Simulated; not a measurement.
Mg2Ge under load (space group R-3m), r2SCAN with spin-orbit coupling, rigid bands run with an electronic-structure code. Condition of this run: uniaxial stress along [111] of 1 GPa (compression positive) (the target of the relaxation). Band gap 0.35 eV, N_c = 1.16e19 cm⁻³ and N_v = 1.11e19 cm⁻³ at 300 K, conductivity masses of 0.265 mₑ (electrons) and 0.418 mₑ (holes). Take k_BT = 0.02585 eV.

Problem. A film of it is 8 nm thick. Estimate the confinement energies in an infinite well.

Solution. ħ²π²/(2m t²) = 0.376 eV·nm²/(m/mₑ × t²) gives 22.2 meV for electrons and 14.1 meV for holes, so the gap would widen to about 0.39 eV. Finite barriers and nonparabolic bands lower this, and with several valleys or bands the heaviest mass along the normal sets the lowest level, not this average.

Problem. What built-in voltage has an abrupt junction with N_A = 1e17 and N_D = 1e17 cm⁻³, all dopants ionised?

Solution. V_bi = E_g/e − (k_BT/e) ln(N_c N_v/(N_A N_D)) = 0.35 − 0.02585 × 9.46 = 0.11 V, for the computed gap.

Problem. What thermal injection velocity √(2k_BT/πm) limits a ballistic channel?

Solution. 1.05e7 cm/s for electrons and 8.32e6 cm/s for holes, a ratio of √(m_h/m_e) = 1.26, for dilute carriers.

Rigid bands with the computed gap; masses take one relaxation time for all states.
